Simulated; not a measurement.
```
CELL_PARAMETERS angstrom
      3.89420    -0.00050     0.02522
     -0.00003     3.89371     0.06592
     -0.13574    -1.10039    30.18364
ATOMIC_POSITIONS crystal
  Ga 0.01812 0.98945 0.11002
  Ga 0.51926 0.47570 0.01195
  Ga 0.01447 0.01410 0.29212
  Ga 0.51653 0.50229 0.20094
  Ga 0.59196 0.95882 0.46684
  Ga 0.52491 0.53132 0.38440
  P  0.01840 0.48246 0.06239
  P  0.01581 0.50752 0.24602
  P  0.51738 0.99544 0.15476
  P  0.02107 0.36794 0.43033
  P  0.51371 0.02140 0.33726
  Pb 0.04287 0.34810 0.55691
  Ti 0.02897 0.92968 0.67025
  O  0.03135 0.92291 0.61328
  O  0.54128 0.07334 0.52592
  O  0.99702 0.62020 0.47437
  Pb 0.52715 0.43884 0.73790
  Ti 0.02295 0.95085 0.82925
  O  0.02403 0.94244 0.77255
  O  0.02708 0.43069 0.68816
  O  0.52736 0.93086 0.68862
  Pb 0.52171 0.46101 0.89742
  Ti 0.01951 0.97310 0.99306
  O  0.02046 0.96514 0.93663
  O  0.02230 0.45336 0.84754
  O  0.52240 0.95321 0.84748
```

The first 11 atoms are the substrate (GaP-zb), the rest the film (PbTiO3-t).

Levels used, each named beside its values: PBE (plane waves to 420 eV, PAW); HSE06 (plane waves to 420 eV, PAW). Geometries and values that name no level are of the first. Scalar-relativistic, without spin–orbit coupling. Its k-point mesh 6×6×1, Fermi–Dirac width 0.05 eV. HSE06 ran on meshes of its own (6×6×6, 4×4×4); its edges and gaps are taken over the mesh and over extra points off it, mostly where PBE has its edges.

Problem. Describe the bonding at the interfaces and give the band alignment.

Solution. A periodic stack without vacuum, tetragonal PbTiO3 (0 0 1) on zinc-blende GaP (0 0 1) (film strained to the substrate, started from cuts of the bulks and a machine-learned relaxation; metallic at this level, with no gap by band count): substrate slab Ga6P5, film Pb3Ti3O9, surface cells [[1, 0], [1, 1]] and [[0, 1], [-1, 0]], film strained by +1.4 and +1.4 %, outermost planes Ga/Ga and O/Ti as cut, which need not be the usual terminations and can put a slab off its formula.
interface area: 15.2 Å²
period: 30.20 Å
gaps between the outermost planes at the two interfaces: 0.23 and 0.57 Å
Ga–Ti contacts across the interfaces within 1.22 times the sum of covalent radii: 4, mean 2.81 Å
Ga–O contacts across the interfaces within 1.22 times the sum of covalent radii: 2, mean 1.96 Å
P–Ti contacts across the interfaces within 1.22 times the sum of covalent radii: 2, mean 2.86 Å
O–P contacts across the interfaces within 1.22 times the sum of covalent radii: 1, mean 1.64 Å
PBE gap of the stack on the mesh, by band count: none or nearly none, so that the stack is metallic at this level
two interfaces: unlike, so that offsets are their mean; they are rough, since the film is only three cells thick and its cells are longer along the stacking axis than in the strained bulk that gives its band edges
Fermi level over the substrate's valence edge (PBE): +0.78 eV
valence offset, film less substrate (PBE, at the middle of a substrate layer that carries a field): +0.02 eV
conduction offset (PBE, at the middle of a substrate layer that carries a field): +0.39 eV
valence offset, film less substrate (HSE06 edges on the PBE line-up, at the middle of a substrate layer that carries a field): -0.21 eV
conduction offset (HSE06 edges on the PBE line-up, at the middle of a substrate layer that carries a field): +0.65 eV
spin-polarised check at this geometry: falls back to no moment
slope of the mean potential energy in the substrate: +7.4 MV/cm × e
